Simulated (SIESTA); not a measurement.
SIESTA run on NaYS2 (R-3m, 4 atoms in the cell): self-consistent single point

Method of the run: LDA PW92, numerical atomic orbitals TZP, PseudoDojo LDA standard norm-conserving potentials (rewritten from UPF to PSML) (SIESTA).

Input:

```
# files in the folder: Na.psml Y.psml S.psml (PseudoDojo LDA standard)
SystemName  NaYS2
SystemLabel NaYS2

NumberOfAtoms                4
NumberOfSpecies              3
%block ChemicalSpeciesLabel
  1 11 Na
  2 39 Y
  3 16 S
%endblock ChemicalSpeciesLabel
LatticeConstant              1.0 Ang
%block LatticeVectors
     1.987760000    1.147634000    6.600860000
    -1.987760000    1.147634000    6.600860000
     0.000000000   -2.295268000    6.600860000
%endblock LatticeVectors
AtomicCoordinatesFormat      ScaledCartesian
%block AtomicCoordinatesAndAtomicSpecies
     0.000000000    0.000000000    0.000000000  1
     0.000000000    0.000000000    9.901290000  2
     0.000000000    0.000000000    4.810442734  3
     0.000000000    0.000000000   14.992137266  3
%endblock AtomicCoordinatesAndAtomicSpecies

XC.functional                LDA
XC.authors                   PW92
PAO.BasisSize                TZP
PAO.EnergyShift              0.01 Ry
MeshCutoff                   300 Ry
%block kgrid.MonkhorstPack
    7   0   0  0.0
    0   7   0  0.0
    0   0   7  0.0
%endblock kgrid.MonkhorstPack
OccupationFunction           FD
ElectronicTemperature        10 K

MaxSCFIterations             150
SCF.Mixer.Method             Pulay
SCF.Mixer.Weight             0.2
SCF.Mixer.History            8
SCF.DM.Tolerance             1.0E-05
Diag.ParallelOverK           true
WriteForces                  true
```

The program printed (abridged):

```
reinit: Reading from file input.fdf

reinit: System Name: NaYS2
reinit: System Label: NaYS2

coor:   Atomic-coordinates input format  =     Cartesian coordinates
coor:                                          (in units of alat)

siesta: Atomic coordinates (Bohr) and species
siesta:      0.00000   0.00000   0.00000  1        1
siesta:      0.00000   0.00000  18.71073  2        2
siesta:      0.00000   0.00000   9.09042  3        3
siesta:      0.00000   0.00000  28.33103  3        4

siesta: System type = bulk

initatomlists: Number of atoms, orbitals, and projectors:      4    69    62

siesta: ******************** Simulation parameters ****************************
redata: Spin configuration                          = none
redata: Time-Reversal Symmetry                      = T
redata: Number of Atomic Species                    =        3
redata: Mesh Cutoff                                 =   300.0000 Ry
redata: Net charge of the system                    =     0.0000 |e|
redata: Min. number of SCF Iter                     =        0
redata: Max. number of SCF Iter                     =      150
redata: SCF convergence failure will abort job
redata: SCF mix quantity                            = Hamiltonian
redata: Mix DM or H after convergence               =   F
redata: Recompute H after scf cycle                 =   F
redata: Mix DM in first SCF step                    =   T
redata: No kicks to SCF
redata: DM Mixing Weight for Kicks                  =     0.5000
redata: Require Harris convergence for SCF          =   F
redata: Harris energy tolerance for SCF             =     0.000100 eV
redata: Require DM convergence for SCF              =   T
redata: DM tolerance for SCF                        =     0.000010
redata: Require EDM convergence for SCF             =   F
redata: EDM tolerance for SCF                       =     0.001000 eV
redata: Require H convergence for SCF               =   T
redata: Hamiltonian tolerance for SCF               =     0.001000 eV
redata: Require (free) Energy convergence for SCF   =   F
redata: (free) Energy tolerance for SCF             =     0.000100 eV
redata: Using DFT-D3 dispersion                     =   F
redata: Using Saved Data (generic)                  =   F
redata: Method of Calculation                       = Diagonalization
redata: Electronic Temperature                      =    10.0000 K
redata: Number of TDED substeps                     =        3
redata: Dynamics option                             = Single-point calculation
redata: Save all siesta data in one NC              =   F
redata: ***********************************************************************

%block SCF.Mixers
  Pulay
%endblock SCF.Mixers

%block SCF.Mixer.Pulay
  # Mixing method
  method pulay
  variant stable

  # Mixing options
  weight 0.2000
  weight.linear 0.2000
  history 8
%endblock SCF.Mixer.Pulay

DM_history_depth set to one: no extrapolation allowed by default for geometry relaxation
Size of DM history Fstack: 1
Total number of electrons:    32.000000
Total ionic charge:    32.000000

* ProcessorY, Blocksize:    1  64

* Orbital distribution balance (max,min):    69    69

 Kpoints in:          196 . Kpoints trimmed:          172

siesta: k-grid: Number of k-points = 172
siesta: k-points from Monkhorst-Pack grid
siesta: k-cutoff (effective) =    13.914 Ang
siesta: k-point supercell and displacements
siesta: k-grid:     7     0     0      0.000
siesta: k-grid:     0     7     0      0.000
siesta: k-grid:     0     0     7      0.000

diag: Algorithm                                     = D&C
diag: Parallel over k                               =   F
diag: Use parallel 2D distribution                  =   F
diag: Parallel block-size                           = 64
diag: Parallel distribution                         =     1 x     1
diag: Used triangular part                          = Lower
diag: Absolute tolerance                            =  0.100E-15
diag: Orthogonalization factor                      =  0.100E-05
diag: Memory factor                                 =  1.0000

superc: Internal auxiliary supercell:     7 x     7 x     7  =     343
superc: Number of atoms, orbitals, and projectors:   1372  23667  21266

                        Single-point calculation

superc: Internal auxiliary supercell:     7 x     7 x     7  =     343
superc: Number of atoms, orbitals, and projectors:   1372  23667  21266

outcell: Unit cell vectors (Ang):
        1.987760    1.147634    6.600860
       -1.987760    1.147634    6.600860
        0.000000   -2.295268    6.600860

outcell: Cell vector modules (Ang)   :    6.988534    6.988534    6.988534
outcell: Cell angles (23,13,12) (deg):     33.0498     33.0498     33.0498
outcell: Cell volume (Ang**3)        :     90.3481
new_DM -- step:     1
Initializing Density Matrix...

Attempting to read DM from file... Failed...
DM filled with atomic data:

InitMesh: MESH = 72 x 72 x 72 = 373248
InitMesh: Mesh cutoff (required, used) =   300.000   328.826 Ry

stepf: Fermi-Dirac step function

        iscf     Eharris(eV)        E_KS(eV)     FreeEng(eV)     dDmax    Ef(eV) dHmax(eV)
   scf:    1    -2961.483733    -2959.983917    -2959.983917  1.812460 -5.047477  4.671324
   scf:    2    -2961.090804    -2960.607414    -2960.607414  0.054201 -5.619665  2.461788
   scf:    3    -2960.954099    -2960.834944    -2960.834944  0.057234 -4.910900  1.411624
   scf:    4    -2960.867186    -2960.855612    -2960.855612  0.027553 -5.410905  0.469859
   scf:    5    -2960.840805    -2960.852618    -2960.852618  0.019803 -4.217241  0.374076
   scf:    6    -2960.862216    -2960.858242    -2960.858242  0.004003 -4.209795  0.166232
   scf:    7    -2960.859074    -2960.859342    -2960.859342  0.003989 -4.218111  0.048053
   scf:    8    -2960.859387    -2960.859365    -2960.859365  0.000134 -4.218234  0.041604
   scf:    9    -2960.859463    -2960.859438    -2960.859438  0.000659 -4.216789  0.001538
   scf:   10    -2960.859438    -2960.859438    -2960.859438  0.000031 -4.216763  0.000410
   scf:   11    -2960.859438    -2960.859438    -2960.859438  0.000009 -4.216708  0.000086

SCF Convergence by DM+H criterion
max |DM_out - DM_in|         :     0.0000093083
max |H_out - H_in|      (eV) :     0.0000860962
SCF cycle converged after 11 iterations

Using DM_out to compute the final energy and forces

siesta: E_KS(eV) =            -2960.8594

siesta: E_KS - E_eggbox =     -2960.8594

siesta: Atomic forces (eV/Ang):
     1   -0.000000    0.000000    0.000000
     2    0.000000   -0.000000   -0.000000
     3   -0.000000    0.000000   -0.225592
     4    0.000000   -0.000000    0.225592
   Tot   -0.000000    0.000000   -0.000000
   Max    0.225592
   Res    0.092098    sqrt( Sum f_i^2 / 3N )
   Max    0.225592    constrained

Stress tensor Voigt[x,y,z,yz,xz,xy] (kbar):       40.74       40.74       31.40       -0.00       -0.00        0.00
(Free)E + p*V (eV/cell)    -2962.9810
Target enthalpy (eV/cell)    -2960.8594

siesta: Program's energy decomposition (eV):
siesta: Ebs     =      -707.719190
siesta: Eions   =      4317.988955
siesta: Ena     =       830.424456
siesta: Ekin    =      1274.291839
siesta: Enl     =      -203.098461
siesta: Eso     =         0.000000
siesta: Edftu   =         0.000000
siesta: DEna    =        25.357133
siesta: DUscf   =         0.728786
siesta: DUext   =         0.000000
siesta: Ex      =      -509.759494
siesta: Ec      =       -60.814741
siesta: Exc     =      -570.574235
siesta: Eharris =     -2960.859438
siesta: Etot    =     -2960.859438
siesta: FreeEng =     -2960.859438

siesta: Atomic forces (eV/Ang):
siesta:      1   -0.000000    0.000000    0.000000
siesta:      2    0.000000   -0.000000   -0.000000
siesta:      3   -0.000000    0.000000   -0.225592
siesta:      4    0.000000   -0.000000    0.225592
siesta: ----------------------------------------
siesta:    Tot   -0.000000    0.000000   -0.000000

siesta: Stress tensor (static) (eV/Ang**3):
siesta:     0.025425    0.000000    0.000000
siesta:     0.000000    0.025425   -0.000000
siesta:    -0.000000   -0.000000    0.019598

siesta: Cell volume =         90.348121 Ang**3

siesta: Pressure (static):
siesta:                Solid            Molecule  Units
siesta:          -0.00025576         -0.00034805  Ry/Bohr**3
siesta:          -0.02348260         -0.03195689  eV/Ang**3
siesta:         -37.62327474        -51.20058933  kBar
```

The run converged in 11 iterations.

The starting cell comes from a database of computed structures (which also holds hypothetical and non-ambient phases and stackings), without a prior relaxation at this level. Values carry the incompleteness of an atom-centred basis. With a pressure of about -4 GPa the cell is away from its equilibrium volume at this level.

Cost on one core of a shared machine: roughly 2 min.
